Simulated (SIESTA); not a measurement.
## SIESTA run on a (001) slab of Hf (cut from a parent of space group no. 194; 4 atoms in the cell): self-consistent single point

Method: GGA PBE, numerical atomic orbitals DZP, PseudoDojo PBE standard norm-conserving potentials (rewritten from UPF to PSML) (SIESTA).

The input file:

```
# files in the folder: Hf.psml (PseudoDojo PBE standard)
SystemName  Hf
SystemLabel siesta

NumberOfAtoms                4
NumberOfSpecies              1
%block ChemicalSpeciesLabel
  1 72 Hf
%endblock ChemicalSpeciesLabel
LatticeConstant              1.0 Bohr
%block LatticeVectors
     6.058367469    0.000000000    0.000000000
    -3.029183735    5.246699863    0.000000000
     0.000000000    0.000000000   40.842450421
%endblock LatticeVectors
AtomicCoordinatesFormat      Bohr
%block AtomicCoordinatesAndAtomicSpecies
     3.029186764    1.748898205   13.228093685  1
    -0.000003029    3.497801658   18.023446631  1
     3.029186764    1.748898205   22.818799577  1
    -0.000003029    3.497801658   27.614356736  1
%endblock AtomicCoordinatesAndAtomicSpecies

XC.functional                GGA
XC.authors                   PBE
PAO.BasisSize                DZP
PAO.EnergyShift              0.01 Ry
MeshCutoff                   400 Ry
%block kgrid.MonkhorstPack
    6   0   0  0.0
    0   6   0  0.0
    0   0   1  0.0
%endblock kgrid.MonkhorstPack
OccupationFunction           FD
ElectronicTemperature        1160.45 K

MaxSCFIterations             150
SCF.Mixer.Method             Broyden
SCF.Mixer.Weight             0.2
SCF.Mixer.History            6
SCF.DM.Tolerance             1.0E-04
Diag.ParallelOverK           true
WriteForces                  true
Charge.Mulliken              end
```

The program printed (abridged):

```
reinit: Reading from file input.fdf

reinit: System Name: Hf
reinit: System Label: siesta

coor:   Atomic-coordinates input format  =     Cartesian coordinates
coor:                                            (in Bohr units)

siesta: Atomic coordinates (Bohr) and species
siesta:      3.02919   1.74890  13.22809  1        1
siesta:     -0.00000   3.49780  18.02345  1        2
siesta:      3.02919   1.74890  22.81880  1        3
siesta:     -0.00000   3.49780  27.61436  1        4

siesta: System type = slab

initatomlists: Number of atoms, orbitals, and projectors:      4    76   128

siesta: ******************** Simulation parameters ****************************
redata: Spin configuration                          = none
redata: Time-Reversal Symmetry                      = T
redata: Number of Atomic Species                    =        1
redata: Mesh Cutoff                                 =   400.0000 Ry
redata: Net charge of the system                    =     0.0000 |e|
redata: Min. number of SCF Iter                     =        0
redata: Max. number of SCF Iter                     =      150
redata: SCF convergence failure will abort job
redata: SCF mix quantity                            = Hamiltonian
redata: Mix DM or H after convergence               =   F
redata: Recompute H after scf cycle                 =   F
redata: Mix DM in first SCF step                    =   T
redata: No kicks to SCF
redata: DM Mixing Weight for Kicks                  =     0.5000
redata: Require Harris convergence for SCF          =   F
redata: Harris energy tolerance for SCF             =     0.000100 eV
redata: Require DM convergence for SCF              =   T
redata: DM tolerance for SCF                        =     0.000100
redata: Require EDM convergence for SCF             =   F
redata: EDM tolerance for SCF                       =     0.001000 eV
redata: Require H convergence for SCF               =   T
   [... lines left out ...]
diag: Parallel distribution                         =     1 x     1
diag: Used triangular part                          = Lower
diag: Absolute tolerance                            =  0.100E-15
diag: Orthogonalization factor                      =  0.100E-05
diag: Memory factor                                 =  1.0000

superc: Internal auxiliary supercell:     5 x     5 x     1  =      25
superc: Number of atoms, orbitals, and projectors:    100   1900   3200

                        Single-point calculation

superc: Internal auxiliary supercell:     5 x     5 x     1  =      25
superc: Number of atoms, orbitals, and projectors:    100   1900   3200

outcell: Unit cell vectors (Ang):
        3.205950    0.000000    0.000000
       -1.602975    2.776434    0.000000
        0.000000    0.000000   21.612894

outcell: Cell vector modules (Ang)   :    3.205950    3.205950   21.612894
outcell: Cell angles (23,13,12) (deg):     90.0000     90.0000    120.0000
outcell: Cell volume (Ang**3)        :    192.3787
new_DM -- step:     1
Initializing Density Matrix...

Attempting to read DM from file... Failed...
DM filled with atomic data:

InitMesh: MESH = 36 x 36 x 270 = 349920
InitMesh: Mesh cutoff (required, used) =   400.000   431.324 Ry

stepf: Fermi-Dirac step function
        iscf     Eharris(eV)        E_KS(eV)     FreeEng(eV)     dDmax    Ef(eV) dHmax(eV)
   scf:    1    -6116.216494    -6128.745281    -6128.938492  1.183924 -2.618274 11.329548
   scf:    2    -5711.194801    -6007.636791    -6007.782225  0.515422 -2.184274 71.672948
   scf:    3    -6162.303990    -6132.394790    -6132.603419  0.402957 -2.756883 11.830086
   scf:    4    -6135.138559    -6134.421553    -6134.647275  0.099081 -3.290032  4.476385
   scf:    5    -6120.693652    -6130.746691    -6130.966557  0.064350 -3.360583 14.098013
   scf:    6    -6134.522765    -6134.776543    -6135.003783  0.065756 -3.395771  2.370936
   [... 9 lines left out ...]
   scf:   16    -6134.921895    -6134.921891    -6135.150330  0.000059 -3.288043  0.001648
   scf:   17    -6134.921894    -6134.921893    -6135.150329  0.000110 -3.287911  0.006332
   scf:   18    -6134.921891    -6134.921894    -6135.150329  0.000094 -3.288029  0.008129
   scf:   19    -6134.921898    -6134.921897    -6135.150330  0.000097 -3.287911  0.002466
   scf:   20    -6134.921900    -6134.921898    -6135.150330  0.000014 -3.287923  0.000795
SCF Convergence by DM+H criterion
max |DM_out - DM_in|         :     0.0000136147
max |H_out - H_in|      (eV) :     0.0007949645
SCF cycle converged after 20 iterations

Using DM_out to compute the final energy and forces

siesta: E_KS(eV) =            -6134.9219

siesta: E_KS - E_eggbox =     -6134.9219

siesta: Atomic forces (eV/Ang):
     1   -0.000009    0.000005    0.705286
     2    0.000015   -0.000009   -0.770730
     3   -0.000018    0.000011    0.771228
     4    0.000009   -0.000005   -0.706026
   Tot   -0.000003    0.000002   -0.000243
   Max    0.771228
   Res    0.426685    sqrt( Sum f_i^2 / 3N )
   Max    0.771228    constrained

Stress tensor Voigt[x,y,z,yz,xz,xy] (kbar):       33.21       33.22       28.44        0.00       -0.00        0.01
(Free)E + p*V (eV/cell)    -6138.9473
Target enthalpy (eV/cell)    -6135.1503

siesta: Program's energy decomposition (eV):
siesta: Ebs     =     -1425.133394
siesta: Eions   =      7591.291717
siesta: Ena     =      1055.599047
siesta: Ekin    =      1562.888463
siesta: Enl     =       293.871928
siesta: Eso     =         0.000000
siesta: Edftu   =         0.000000
siesta: DEna    =        86.172300
siesta: DUscf   =         3.028324
siesta: DUext   =         0.000000
siesta: Ex      =     -1439.767204
siesta: Ec      =      -105.423040
siesta: Exc     =     -1545.190243
siesta: Eharris =     -6134.921900
siesta: Etot    =     -6134.921898
siesta: FreeEng =     -6135.150330

siesta: Atomic forces (eV/Ang):
siesta:      1   -0.000009    0.000005    0.705286
siesta:      2    0.000015   -0.000009   -0.770730
siesta:      3   -0.000018    0.000011    0.771228
siesta:      4    0.000009   -0.000005   -0.706026
siesta: ----------------------------------------
siesta:    Tot   -0.000003    0.000002   -0.000243

siesta: Stress tensor (static) (eV/Ang**3):
siesta:     0.020726    0.000007   -0.000000
siesta:     0.000007    0.020734    0.000000
siesta:    -0.000000    0.000000    0.017751

siesta: Cell volume =        192.378716 Ang**3

siesta: Pressure (static):
siesta:                Solid            Molecule  Units
   [... lines left out ...]
siesta:         -31.62246580        -22.14020017  kBar
   [... lines left out ...]

mulliken: Atomic and Orbital Populations:

Species: Hf
Atom  Qatom  Qorb
               5s      6s      6s      5py     5pz     5px     6py     6pz
               6px     5dxy    5dyz    5dz2    5dxz    5dx2-y2 5dxy    5dyz
               5dz2    5dxz    5dx2-y2
   1 11.980   1.936   1.046  -0.176   1.959   1.971   1.959   0.233   0.277
              0.233   0.581   0.519   0.400   0.519   0.581  -0.015  -0.023

              0.017  -0.023  -0.015
   2 12.020   1.913   0.902  -0.142   1.950   1.956   1.950   0.280   0.255
              0.280   0.574   0.530   0.629   0.530   0.574  -0.030  -0.031

             -0.037  -0.031  -0.030
   3 12.020   1.913   0.902  -0.142   1.950   1.956   1.950   0.280   0.255
              0.280   0.574   0.530   0.629   0.530   0.574  -0.030  -0.031

             -0.037  -0.031  -0.030
   4 11.980   1.936   1.046  -0.176   1.959   1.971   1.959   0.233   0.277
              0.233   0.581   0.519   0.400   0.519   0.581  -0.015  -0.023

              0.017  -0.023  -0.015

mulliken: Qtot =       48.000

Mulliken Atomic Populations:
Atom #   charge [q] valence [e]  Species
     1     0.019641   11.980359  Hf
     2    -0.019658   12.019658  Hf
     3    -0.019630   12.019630  Hf
     4     0.019647   11.980353  Hf
 Total     0.000000

siesta: Electric dipole (a.u.)  =    0.000000    0.000000    0.000195
siesta: Electric dipole (Debye) =    0.000000    0.000000    0.000495
```

The run converged in 20 iterations.

The starting cell has typed, rounded lattice constants, without a prior relaxation at this level. The slab is cut from that crystal, and its faces are unrelaxed. Its lattice was rescaled by up to half a per cent. Values carry the incompleteness of an atom-centred basis.

Cost on one core of a shared machine: roughly 90 s.
